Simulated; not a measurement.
Consider a 80-atom cell of (In,Ga)2O3 started in the bixbyite structure, site fractions In 0.250, Ga 0.750, short-range order 0.00 in the first shell of the mixed sites (0 is random, a negative value favours unlike neighbours), space group P1 at the end. Its start:

```xyz
80
Lattice="9.6335 -0.0062 0.0001 -0.0062 9.6307 -0.0031 0.0001 -0.0031 9.6269" Properties=species:S:1:pos:R:3 pbc="T T T"
Ga     7.2869     2.4242     2.3732
Ga     2.3335     7.1331     7.2231
Ga     2.3957     2.4677     2.3535
Ga     7.2325     7.1537     7.2012
In     2.3940     7.1792     2.4449
Ga     7.1994     2.4522     7.2224
Ga     2.3832     2.4930     7.2246
Ga     7.2853     7.1930     2.4434
In     9.6141     2.4041     4.4711
In     4.8159     7.1920     9.2900
Ga     0.2994     4.8005     2.3633
In     5.1529    -0.0233     7.1650
Ga     4.4361     4.8209     7.1764
Ga     9.2890    -0.0072     2.3479
In     2.4210     0.3077     4.8291
Ga     7.2672     5.1435     0.0420
Ga     7.1898     4.4879     4.8384
Ga     2.3474     9.3374     0.0103
Ga    -0.0449     7.2277     0.3213
Ga     4.8160     2.4837     5.1235
In     0.2847    -0.0544     7.2731
Ga     5.1869     4.8026     2.4552
Ga     2.3284     4.5184    -0.0357
Ga     7.2476     9.2473     4.7677
In     4.5896     0.0416     2.4521
Ga     9.2699     4.8054     7.2562
Ga     7.3042     0.3410    -0.0155
Ga     2.3800     5.0962     4.8209
In     4.8213     2.4831     0.2907
Ga    -0.0550     7.1320     5.1261
Ga     4.8852     7.0852     4.5618
Ga    -0.0014     2.4380     9.3218
O      3.2022     5.8881     8.5128
O      8.0860     1.0277     3.6295
O      1.0568     3.3352     1.1006
O      5.9289     7.9762     5.9082
O      8.6377     1.5308     1.1146
O      3.7372     6.3084     5.9932
O      5.9867     1.5494     8.4481
O      0.9840     6.1831     3.7561
O      3.6670     3.3962     8.4001
O      8.6429     8.0679     3.6702
O      1.1386     1.0362     3.1938
O      5.9650     5.7705     8.0986
O      8.4642     3.8122     3.2680
O      3.5233     8.5832     8.0862
O      3.2577     3.7376     5.8420
O      8.1184     8.5140     1.0641
O      1.0966     1.5695     6.0443
O      5.9355     6.2851     1.2351
O      3.6509     3.9019     1.4837
O      8.4042     8.4947     6.2454
O      5.9115     3.3109     3.6950
O      1.0808     8.0113     8.5681
O      8.4583     3.3584     6.0041
O      3.6784     8.2231     1.0918
O      3.7595     1.6666     3.6749
O      8.5362     6.3224     8.5195
O      6.1195     1.0768     1.4379
O      1.0870     5.7926     6.3366
O      3.7651     5.7609     3.4390
O      8.4570     1.1568     8.1719
O      6.0860     8.4687     3.3524
O      1.0608     3.7417     8.1332
O      1.5585     3.7238     3.6390
O      6.4554     8.4965     8.5449
O      1.4331     8.3175     5.8496
O      6.4096     3.7588     1.1550
O      1.0475     8.6178     1.4390
O      5.8696     3.7406     6.3045
O      8.5194     5.9086     1.5074
O      3.7097     1.2692     6.3345
O      3.2330     1.1745     1.0838
O      8.1280     5.9017     5.8954
O      3.5033     8.3883     3.8939
O      8.1216     3.7303     8.5962
O      1.5089     1.1740     8.6610
O      6.3535     5.9033     3.7996
O      1.3942     5.8981     0.9932
O      6.3892     1.1356     5.7507
```

The mixing enthalpy is taken against the end members in the bixbyite type (which need not be the stable form of Ga2O3), relaxed in the same cell and mesh.

These are PBE (plane waves to 420 eV, PAW) values and carry that method's errors. Spin–orbit coupling is left out; PBE gaps are too small against experiment. Its k-point mesh 2×2×2 shifted by 0.5, 0.5, 0.5, Fermi–Dirac width 0.01 eV.

```csv
end member,weight,volume per atom (Å³),PBE gap (eV)
In2O3,0.250,13.62,0.94
Ga2O3,0.750,10.39,2.26
```

Question: Predict the alloy's volume, bond lengths, mixing enthalpy and gap.

Answer: volume per atom: 11.17 Å³
Ga–O bonds: 2.045 Å on average, from 1.919 to 2.201 (144)
In–O bonds: 2.175 Å on average, from 2.092 to 2.239 (48)
mixing enthalpy per site of the mixed sublattice: 74 meV
departure of the mean lattice parameter from Vegard's line: under 0.15 %, inside the noise of the relaxations
PBE gap over the mesh and listed points off it: 1.65 eV
